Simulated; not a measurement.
**Cubic anti-perovskite Mn3GeN, pressure series**

The reference is Mn₃GeN in the anti-perovskite structure (space group Pm-3m, No. 221; a = 3.7646 Å; set up ferromagnetic; an idealised cubic cell, while the known compound is tetragonal and antiferromagnetic at room temperature).

Cell and atoms are relaxed at each pressure.

The values are results of PBE (PAW, no SOC), not measurements.

```
P (GPa)  V (Å³/atom)
-------  -----------
-1.99         10.766
-0.99         10.717
0.30          10.657
0.70          10.638
1.50          10.602
3.00          10.537
5.00          10.453
7.50          10.354
10.00         10.261
```

Question: Fit a third-order Birch–Murnaghan equation of state.

Answer: Least squares on P(V) = (3B₀/2)[(V₀/V)^(7/3) − (V₀/V)^(5/3)]·[1 + (3/4)(B₀′ − 4)((V₀/V)^(2/3) − 1)] gives V₀ = 10.67 Å³/atom, B₀ = 229 GPa and B₀′ = 5.6.

The magnetic state is the one reached from small starting moments (0.8 μB on Mn); the small volume points to a state with weak or no moments. A state with larger moments would have a larger volume and should be softer, so V₀ and B₀ here describe this state and not the real compound. The real material's order differs, and small cells can't hold many antiferromagnetic ones. Load acts through the strain it causes; cell and atoms are relaxed under it. Whether these cells are dynamically stable was not tested. No other phases were tried under pressure.
